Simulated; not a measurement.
A geometry from early in the relaxation of NH2 on the 1x1 (111) surface of fcc Al, one in a 2x2 cell, started at the site 'bridge Al-Al (span 2.9 Å)'.

```
CELL_PARAMETERS angstrom
      5.71619     0.00000     0.00000
     -2.85810     4.95037     0.00000
      0.00000     0.00000    26.50000
ATOMIC_POSITIONS crystal
  Al 0.16667 0.33333 0.36842
  Al 0.16667 0.83333 0.36842
  Al 0.66667 0.33333 0.36842
  Al 0.66667 0.83333 0.36842
  Al 0.33333 0.16667 0.45674
  Al 0.33333 0.66667 0.45674
  Al 0.83333 0.16667 0.45674
  Al 0.83333 0.66667 0.45674
  Al 0.00000 0.00000 0.54326
  Al 0.00000 0.50000 0.54326
  Al 0.50000 0.00000 0.54326
  Al 0.50000 0.50000 0.54326
  Al 0.16667 0.33333 0.63158
  Al 0.16667 0.83333 0.63158
  Al 0.66667 0.33333 0.63158
  Al 0.66667 0.83333 0.63158
  N  0.16667 0.08333 0.68139
  H  0.31012 0.08333 0.70328
  H  0.02322 0.08333 0.70328
```

Set-up: 19 atoms, 7.0 Å thick at the start under the adsorbate (thin: gaps and levels are the slab's own); mesh 6x6x1; 0.1 eV smearing; dipole correction on; one frame; no symmetry held; spin-polarised, no spin-orbit, no U, no dispersion correction.

Problem. Which of the free atoms feel forces over three tenths of the largest in PBE, and what are they? Held atoms (counted from 1): 1, 2, 3, 4, 5, 6, 7, 8.

Solution. 

```csv
atom,Fx (eV/Å),Fy,Fz
H18,0.78,0.72,0.98
H19,-0.77,-0.70,0.95
Al15,0.93,0.49,-0.52
Al14,0.00,-0.91,-0.61
Al13,-0.14,0.84,-0.62
Al16,-0.77,-0.38,-0.49
```
